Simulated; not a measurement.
Adsorption energy and surface dipole of Cl on the 1x1 (0001) surface of V2AlC (cut with top plane Al), one in a 1x1 cell, started at the site 'bridge Al-Al (span 2.9 Å)', worked from the runs' numbers; total energies count from the potentials' own zero.

Calculation: PBE (plane waves to 420 eV, PAW).

Model: slab of 10 atoms with the Cl counted, 13.1 Å thick at the start under the adsorbate, 12x12x1 mesh, Fermi-Dirac 0.1 eV, dipole correction, 4 atoms held, the rest relaxed; symmetry of the start imposed; no spin, no spin-orbit, no U, no dispersion correction. Cl doesn't stay at the bridge: it slides 0.84 Å sideways into the threefold hollow between Al atoms, and the results below are for that site. In PBE it is, or lies within 0.03 eV of, the lowest of the starts that converged.

```json
[
 {"quantity": "slab with the adsorbate", "value": "-14848.181 eV"},
 {"quantity": "clean slab, same cell and mesh", "value": "-13767.075 eV"},
 {"quantity": "reference, ½ Cl2(g)", "value": "-1079.444 eV"},
 {"quantity": "area of the cell", "value": "7.32 Å²"},
 {"quantity": "change of the step from the bottom to the top vacuum level", "value": "0.407 eV"}
]
```

Problem. What is the adsorption energy against this reference?

Solution. E(slab + adsorbate) − E(slab) − E(reference) = -1.66 eV, so in this state the adsorbate is more stable than in the reference, at a coverage of 13.67 a nm².

Problem. What dipole does adsorption add to the slab along the outward normal (Helmholtz relation, ε₀ = 0.005526 e/(V·Å))?

Solution. p = −ε₀·A·ΔV = -0.016 e·Å = -0.08 D; its negative end points to the vacuum, which raises the vacuum level.
